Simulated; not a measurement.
A bare Cu wire along [110], 35 atoms a period, relaxed period 2.521 Å, atoms relaxed at each strain.

```csv
strain,energy (meV a period),axial force (nN)
-0.015,+58.3,-5.15
+0.015,+51.5,+4.18
```

The numbers are results of PBE (plane waves to 420 eV, PAW), not measurements. Mesh 1×1×24. No spin polarisation. Periodic along z alone, with about 11 Å of vacuum beside it. An idealised model, cut from the bulk lattice. Only distortions within the start's symmetry and period were free. Buckling under compression is shut out by symmetry and the short period. Energies are free energies at a Fermi–Dirac width of 0.05 eV, from the unstrained cell.

Largest distance between nuclei across the axis 13.2 Å.

Problem. Work out the axial stiffness dF/dε in two ways, and what it means for a modulus.

Solution. From the forces: (+4.18 − (-5.15))/0.030 = 311 nN. From the energies: (E₊ + E₋)/(ε² c) = 0.1098 eV/(0.015² × 2.521 Å) = 193.6 eV/Å = 310 nN. The two agree to within 1 %. A modulus needs an area, which is a convention at this size: a disc as wide as the nuclei (13.2 Å) gives 227 GPa, one 2.5 Å wider 161 GPa.
